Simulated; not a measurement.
**Effect of isotropic strain +2.33 % on K2PtC2**

Consider K₂PtC₂ (space group P-3m1, No. 164; a = 5.210 Å, c = 5.226 Å; a cell from a computed database, its experimental status unchecked).

Modification: every lattice vector is stretched by 2.33 %; the atoms relax in the strained cell.

Method: PBE, PAW, cutoff 420 eV, no spin-orbit coupling, earlier PAW set. Settings: 7×7×7 k-points, 0.05 eV Fermi–Dirac smearing.

The volume per atom rises by 1.76 Å³ to 26.33 Å³ and the shortest interatomic distance increases by 0.0105 Å to 1.286 Å. The energy goes up by 18 meV/atom and the pressure (mean of the normal stresses, compression positive) goes from zero to -3.07 GPa. The band gap goes up by 0.105 eV to 1.03 eV and the gap character remains indirect, A → L. The smallest direct gap increases by 0.10 eV, from 0.96 eV to 1.06 eV and the mean gap deformation potential ΔEg/Δln V comes out as +1.5 eV. The width of the top valence band falls by 0.18 eV (1.45 eV → 1.27 eV) and the largest internal atomic displacement comes out as 0.038 Å.

Spin-orbit coupling, missing from the scalar runs, can matter with Pt. Whether these cells are dynamically stable was not tested.
